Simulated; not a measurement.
**Stackings of Y-slab on hBN**

Shifts are of the upper layer in fractions of its own cell; each row is held in its registry by symmetry or ends near it. With 3×3 cells of hBN under 2×2 cells of Y, the two shifts listed are the same stacking up to a translation, so the rows compare relaxations from different starts, and their agreement doesn't show that sliding costs nothing. The vacuum step is the top level less the bottom one. The Y slab has 16 atoms in the shared cell, and both layers are strained to that cell. The planes next to the gap (B/N below, Y above) buckle on relaxation, and the spacing is the height from the topmost atom of the hBN to the lowest Y atom, so it is smaller than the distance between the mean planes.

Method: PBE+D3(BJ) (plane waves to 420 eV, PAW). No spin–orbit coupling. A dipole correction is on.

```csv
registry and contact,space group,spacing (Å),energy over the lowest (meV/Å²),vacuum step (eV)
"parallel, no shift, started at 2.1 Å",P3m1,2.02,0.0,+0.32
"parallel, shifted by (2/3,1/3), first start",P3m1,2.02,0.0,+0.32
"parallel, shifted by (2/3,1/3), started at 2.1 Å",P3m1,2.02,0.0,+0.32
```
